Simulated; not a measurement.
Base system: MoP (space group P-6m2, No. 187).

```yaml
crystal:
  lattice:
    - [3.24161, 0.00000, 0.00000]
    - [-1.62081, 2.80732, 0.00000]
    - [0.00000, 0.00000, 3.19410]
  atoms:
    - { symbol: Mo, position: [0.00000, 0.00000, 0.00000] }
    - { symbol: P, position: [0.33333, 0.66667, 0.50000] }
```

Cartesian axes are those of the cell as printed.

All numbers come from Kohn–Sham DFT with the PBE functional, run with PAW and 420 eV plane waves, without spin-orbit coupling.

Base values:

The shortest interatomic distance is 2.460 Å.

Modification: uniaxial stress, 2 GPa compression along x, with the cell and atoms free to relax against it.

Q: Predict the new shortest interatomic distance.

A: The shortest interatomic distance drops by 0.003 Å, from 2.460 Å to 2.457 Å.

Q: What does the calculation give for the energy relative to the base after the change?

A: The energy grows by 0.6 meV/atom.

Without a gap, meshes like the base's 16×16×15 leave anisotropic stresses uncertain by several tenths of a GPa, and small strain energies with them. Load acts through the strain it causes; cell and atoms are relaxed under it. Stability under load was not tested beyond the relaxation. All final runs are without spin polarisation. An odd electron count without spin: MoP.
